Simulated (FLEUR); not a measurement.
# How far to go with the basis cutoff: ZrO₂ (I4mm, 3 atoms in the cell)

```xyz
3
Lattice="0.0000 2.5577 2.5577 2.5577 0.0000 2.5577 2.5577 2.5577 0.0000" Properties=species:S:1:pos:R:3 pbc="T T T"
Zr     0.0000     0.0000     0.0500
O      1.2789     1.2789     1.2789
O      3.8366     3.8366     3.8366
```

Method: PBE, all-electron FLAPW (FLEUR), scalar-relativistic valence in FLEUR.

Base settings: Kmax = 4.4 1/bohr; GmaxXC = 17.6 1/bohr; xcFunctional = pbe; jspins = 1; l_soc = F; mode = hist; fermiSmearingEnergy = 0.00036749 Htr; mesh (inpgen div1-3) = 3 3 3; inpgen gamma flag = false; Gmax = 17.6 1/bohr.

Moved along: Gmax, GmaxXC.

The second cell is the first with its lattice scaled by 0.98.

The mesh stays at the base's, so the ladder's end is converged at best in this setting alone.

Only quantities that move along the ladder and can be compared are tabulated; the gap is left out on so coarse a mesh.

Core times come from one kind of shared machine, to one figure; runs under 30 s give none.

The starting cell has typed, rounded lattice constants, without a prior relaxation at this level. Its lattice was rescaled by up to half a per cent. One atom was moved a little off its site on purpose. Values depend on the basis (sphere radii, cutoffs, local orbitals), which need not be converged.

```tsv
Kmax	free energy less the last step's (meV/atom)	energy of the compressed cell less the first (meV/atom)	largest difference of a force vector from the last step's (eV/Å)	core time / last (rough)
2.6 1/bohr	15649.46	636.59	1.563	–
2.78 1/bohr	10954.17	159.55	1.264	–
2.95 1/bohr	7248.06	692.21	0.436	–
3.11 1/bohr	5233.45	265.45	0.204	–
3.26 1/bohr	3814.73	-163.76	0.005	–
3.41 1/bohr	2829.93	-168.01	0.026	–
3.68 1/bohr	1522.61	-126.13	0.009	–
3.94 1/bohr	798.31	8.98	0.008	–
4.17 1/bohr	454.09	31.51	0.010	0.4
4.4 1/bohr	239.23	25.00	0.015	0.5
4.61 1/bohr	138.68	34.09	0.008	0.4
4.82 1/bohr	77.90	31.63	0.004	0.5
5.11 1/bohr	35.76	33.97	0.005	0.5
5.39 1/bohr	14.63	34.52	0.002	0.8
5.82 1/bohr	0.00	33.93	0.000	1
```

Coarsest Kmax that holds the forces within 0.02 eV/Å of the last step, with all finer ones: 3.68 1/bohr; the step before is off by 0.026 eV/Å.

Coarsest Kmax that holds the energy of the compressed cell less the first within 2 meV/atom of the last step, with all finer ones: 5.11 1/bohr; the step before is off by 2.3 meV/atom.

Coarsest Kmax that holds the free energy within 5 meV/atom: not settled: the last two steps still differ by 15 meV/atom, over half the tolerance, so the ladder does not show it.
